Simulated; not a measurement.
How the band gap of ZnCu2GeS4 (I-42m, No. 121, 8 atoms in the cell; start mp-6408) moves with the method

No measured value is used here.

| level (code) | value (eV) |
|---|---|
| dielectric-dependent PBEsol hybrid | 1.06 (direct) |
| HSE06 | 1.60 (direct) |
| PBE0 | 2.26 (direct) |

Computed values are for a static lattice. Spin–orbit coupling is included only where a level's name says +SOC; with heavier elements it mostly lowers gaps and can invert bands.  Values are at the PBEsol cell. The dielectric-dependent hybrid ran with an exact-exchange fraction of 0.098, the inverse of a computed dielectric constant; its gap hangs on that fraction, and too high a dielectric constant makes it too small. The program's density-functional and Hartree–Fock values are scalar-relativistic unless marked +SOC, with PAW data made under PBE.

A start named mp-… is a Materials Project structure, which need not be a measured phase.

The program is a quantum-chemistry and plane-wave code.
